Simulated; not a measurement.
## A computed series for MoN: pressure series

Start from MoN (space group P6_3mc, No. 186; a = 5.685 Å, c = 5.617 Å).

Cell and atoms are relaxed at each pressure.

Computed with PBEsol (plane waves to 420 eV, PAW, no spin-orbit coupling).

Notes on the quantities. enthalpy: H = E + PV relative to the base's energy.

```json
[
 {"variant": "base", "enthalpy": "–", "shortest interatomic distance": "2.118 Å"},
 {"variant": "pressure −2 GPa", "enthalpy": "-0.12 eV/atom", "shortest interatomic distance": "2.121 Å"},
 {"variant": "pressure −1 GPa", "enthalpy": "-0.06 eV/atom", "shortest interatomic distance": "2.120 Å"},
 {"variant": "pressure 0.3 GPa", "enthalpy": "+0.02 eV/atom", "shortest interatomic distance": "2.118 Å"},
 {"variant": "pressure 0.7 GPa", "enthalpy": "+0.04 eV/atom", "shortest interatomic distance": "2.117 Å"},
 {"variant": "pressure 1.5 GPa", "enthalpy": "+0.09 eV/atom", "shortest interatomic distance": "(withheld)"},
 {"variant": "pressure 3 GPa", "enthalpy": "+0.18 eV/atom", "shortest interatomic distance": "2.115 Å"},
 {"variant": "pressure 5 GPa", "enthalpy": "+0.30 eV/atom", "shortest interatomic distance": "2.112 Å"},
 {"variant": "pressure 7.5 GPa", "enthalpy": "+0.46 eV/atom", "shortest interatomic distance": "2.109 Å"},
 {"variant": "pressure 10 GPa", "enthalpy": "+0.61 eV/atom", "shortest interatomic distance": "2.107 Å"}
]
```

Q: Some entries are withheld; estimate them.

A: 
- pressure 1.5 GPa, shortest interatomic distance: 2.116 Å

Load acts through the strain it causes; cell and atoms are relaxed under it. Stability against distortions was not tested. No other phases were tried under pressure. All final runs are without spin polarisation.

The program is a first-principles code.
